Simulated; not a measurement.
Seebeck coefficient (μV/K, mean over directions) of p-type Al2O3 (R-3c) against carrier density, PBEsol, rigid bands. Computed gap 6.03 eV; densities at which minority carriers matter at this gap, or further valleys turn the trend, are left out. Conductivity mass 3.5 mₑ (harmonic mean over directions), N_v = 5.0e20 cm⁻³ at 300 K.

```csv
hole density,300 K,500 K
1e16 cm⁻³,1168,1223
1e17 cm⁻³,969,(withheld)
1e18 cm⁻³,771,826
3e18 cm⁻³,676,732
1e19 cm⁻³,572,(withheld)
3e19 cm⁻³,478,533
1e20 cm⁻³,375,430
3e20 cm⁻³,283,336
1e21 cm⁻³,(withheld),234
```

Problem. What belongs in the gaps?

Solution. 
- 1e17 cm⁻³, 500 K: 1025
- 1e19 cm⁻³, 500 K: 628
- 1e21 cm⁻³, 300 K: 184

Rigid bands with a gap fixed in temperature, one relaxation time for all states, no polarons or phonon drag, and whether or not such doping can be reached. Spin-orbit coupling is left out; where it splits the top of the valence band, N_v and the p-type Seebeck coefficient come out somewhat high without it.
